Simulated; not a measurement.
**Relaxation of the atoms of the (110) slab of Cl2 (cut from a parent of space group no. 64; 24 atoms in the cell) at several settings**

```xyz
24
Lattice="8.5284 0.0000 0.0000 0.0000 7.8328 0.0000 0.0000 0.0000 25.5002" Properties=species:S:1:pos:R:3 pbc="T T T"
Cl     3.3709     6.0040     9.7406
Cl     5.1576     6.5141    10.5379
Cl     7.6351     5.4005     8.7974
Cl     0.8934     4.8904     8.0000
Cl     3.3709     2.0876     9.7406
Cl     5.1576     2.5977    10.5379
Cl     7.6351     1.4841     8.7974
Cl     0.8934     0.9740     8.0000
Cl     3.3709     0.3983    13.2217
Cl     5.1576     0.9084    14.0190
Cl     7.6351     7.6276    12.2785
Cl     0.8934     7.1175    11.4812
Cl     3.3709     4.3147    13.2217
Cl     5.1576     4.8248    14.0190
Cl     7.6351     3.7112    12.2785
Cl     0.8934     3.2011    11.4812
Cl     3.3709     2.6254    16.7028
Cl     5.1576     3.1355    17.5002
Cl     7.6351     2.0219    15.7596
Cl     0.8934     1.5118    14.9623
Cl     3.3709     6.5418    16.7028
Cl     5.1576     7.0519    17.5002
Cl     7.6351     5.9383    15.7596
Cl     0.8934     5.4282    14.9623
```

Base: PBE, PAW files. Its settings: basis.ecutwfc = 420 eV; kpoints.mp_grid.grid = 3 4 1; hamiltonian.xc = pbe; hamiltonian.pseudopotentials = {kind: paw} (the program's default PAW files); scf.occupations.method = cold; scf.occupations.width = 0.1 eV.

Each line gives the change from the base single point and the result:

- relax: default → atoms: pressure averaged over the cell with its vacuum 0.02 GPa; largest force (vector length) 0.003 eV/Å; relaxation steps 14; free energy against the base single point -8.1 meV/atom.
- atoms moved at random; relax: default → atoms; relax.f_tol: default → 0.1 eV/Å: pressure averaged over the cell with its vacuum 0.00 GPa; largest force (vector length) 0.090 eV/Å; relaxation steps 6; free energy against the base single point -7.6 meV/atom.
- atoms moved at random; scf.convergence.dr2_threshold: default (1e-07 eV) → 0.001 eV; relax: default → atoms; relax.f_tol: default → 0.03 eV/Å: pressure averaged over the cell with its vacuum 0.03 GPa; largest force (vector length) 0.005 eV/Å; relaxation steps 9; free energy against the base single point -8.0 meV/atom.

The starting cell comes from a database of computed structures (which also holds hypothetical and non-ambient phases and stackings), without a prior relaxation at this level. The slab is cut from that crystal between whole Cl2 molecules, and its faces are unrelaxed in the base single point. Its lattice was rescaled in the plane by a random factor within 2.5 % of one. Spin polarisation is off, which suits closed-shell Cl2 molecules. PBE is run without a dispersion correction, though dispersion is a large part of what holds the molecules together, so the relaxed spacings between molecules and the energy gained by relaxing are those of plain PBE and no guide to the real surface.

Keys are those of the program.
